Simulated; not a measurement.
**NaI, response to strain**

Take NaI in the rock salt structure (space group Fm-3m, No. 225; a = 6.528 Å) as the base. Axes: x, y, z lie along the cube axes.

Strains are applied to the cell and any free atomic positions relax.

Level of theory: plane-wave PAW DFT at the PBE level (unnamed code 420 eV), without spin-orbit coupling.

Notes on the quantities. energy relative to the base: free energy F.

```csv
case,energy relative to the base,band gap,volume per atom
base,0 meV/atom,3.58 eV,34.78 Å³
tensor shear ε_xy = +1.43 %,+0.6 meV/atom,3.51 eV,34.77 Å³
tensor shear ε_xy = +1.14 %,+0.4 meV/atom,(withheld),34.77 Å³
tensor shear ε_xy = +2.00 %,+1.2 meV/atom,3.48 eV,34.76 Å³
tensor shear ε_xy = +0.57 %,+0.1 meV/atom,3.55 eV,34.77 Å³
tensor shear ε_xy = +0.29 %,0.0 meV/atom,(withheld),34.77 Å³
tensor shear ε_xy = +0.86 %,+0.2 meV/atom,3.54 eV,34.77 Å³
tensor shear ε_xy = +1.71 %,+0.9 meV/atom,3.50 eV,34.76 Å³
```

### Question
Complete the table.

### Answer

- tensor shear ε_xy = +1.14 %, band gap: 3.53 eV
- tensor shear ε_xy = +0.29 %, band gap: 3.57 eV

With I present, leaving out spin-orbit coupling can change the band edges. No phonon test of stability was made.
